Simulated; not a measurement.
## Hypothetical CsCl type NiO: pressure 7.5 GPa

Base system: NiO in the CsCl type structure (space group Pm-3m, No. 221; a = 2.612 Å; ferromagnetic; a hypothetical phase, not in the database extracts checked).

Perturbation: cell and atoms relaxed at a pressure of 7.5 GPa.

Computed with PBE, PAW, 420 eV (without spin-orbit coupling). Γ-centred 18×18×18 mesh, Fermi–Dirac width 0.05 eV.

| quantity | base | changed | shift |
|---|---|---|---|
| lattice parameter a | 2.612 Å | 2.579 Å | -0.033 Å |
| enthalpy H = E + PV relative to the base's energy | – | +0.41 eV/atom | – |
| band gap | zero | zero | – |
| magnetic state | ferromagnetic | ferromagnetic | – |

Final structure:

```
NiO
1.0
    2.57950     0.00000     0.00000
    0.00000     2.57950     0.00000
    0.00000     0.00000     2.57950
Ni O
1 1
Direct
  0.00000   0.00000   0.00000
  0.50000   0.50000   0.50000
```

Load acts through the strain it causes; cell and atoms are relaxed under it. No phonon test of stability was made. Competing high-pressure phases were not computed. The base keeps a total moment of about 1.97 μB per cell; another magnetic solution may exist. No Hubbard U is applied and the magnetic state is the run's own (NiO ferromagnetic); small cells can't hold the antiferromagnetic order that many such compounds have, so gaps and moments can be off.
